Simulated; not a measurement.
Consider BAs in the zinc blende structure (space group F-43m, No. 216; a = 4.768 Å).

Modification: cell and atoms relaxed at a pressure of 30 GPa.

Levels (PAW): PBEsol (420 eV, no spin-orbit coupling); r2SCAN (500 eV, no SOC).

The geometry is relaxed with PBEsol.

| Property | Result |
|---|---|
| PBEsol band gap | 0.92 eV |
| PBEsol electron mass | 1.1 mₑ along k, 0.21 mₑ across (off the special points) |
| PBEsol pressure | 30.00 GPa |
| PBEsol hole mass | 0.21, 0.21, 0.29 mₑ (at Γ) |

How does going to r2SCAN change the band gap, electron mass, pressure and hole mass?

The band gap rises by 0.277 eV, from 0.92 eV to 1.19 eV; the electron mass changes from 1.1 mₑ along k, 0.21 mₑ across (off the special points) to 1.1 mₑ along k, 0.20 mₑ across (off the special points); the pressure grows by 2.63 GPa to 32.63 GPa; the hole mass (degenerate bands, along [100]) changes from 0.21, 0.21, 0.29 mₑ (at Γ) to 0.19, 0.19, 0.28 mₑ (at Γ).

Single points use the geometry relaxed with PBEsol. Their cutoffs differ, which shifts pressures a little. Load acts through the strain it causes; cell and atoms are relaxed under it. Masses are band curvatures over ±0.01 Å⁻¹ around the edge. Along k means along the line from Γ to the band edge. No phonon test of stability was made. Competing high-pressure phases were not computed.
